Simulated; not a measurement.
System: wurtzite ZnTe (metastable phase). Method: rVV10 (PAW).

Settings: plane-wave cutoff 520 eV, 12×12×6 k mesh (along the axes of the cell as run), Fermi–Dirac smearing 0.01 eV, scalar-relativistic PAW data made under PBE.

A third-order Birch–Murnaghan fit to the energies gives V0 = 29.708 Å³/atom, B0 = 44.0 GPa, B′ = 4.6.

| V (Å³/atom) | P (GPa) |
|---|---|
| 28.519 | [?] |
| 29.113 | [?] |
| 29.707 | 0.002 |
| 30.301 | -0.829 |
| 30.895 | -1.572 |

### Question
Estimate the withheld pressures from this fit; the answers are the runs' own values.

### Answer

- 28.519, P (GPa): 1.974
- 29.113, P (GPa): 0.933

The formula P = (3/2) B0 (x^(7/3) − x^(5/3)) [1 + (3/4)(B′ − 4)(x^(2/3) − 1)] with x = V0/V meets the computed pressures within 0.01 GPa when these rounded values are put in.

Shape and atoms are relaxed at each volume.

Note: the volume lies 8 % above that of the published cell; the bulk modulus comes from volumes at which shape and atoms were relaxed.

Spin–orbit coupling is not included.

Computing time: very roughly 13 core-minutes.
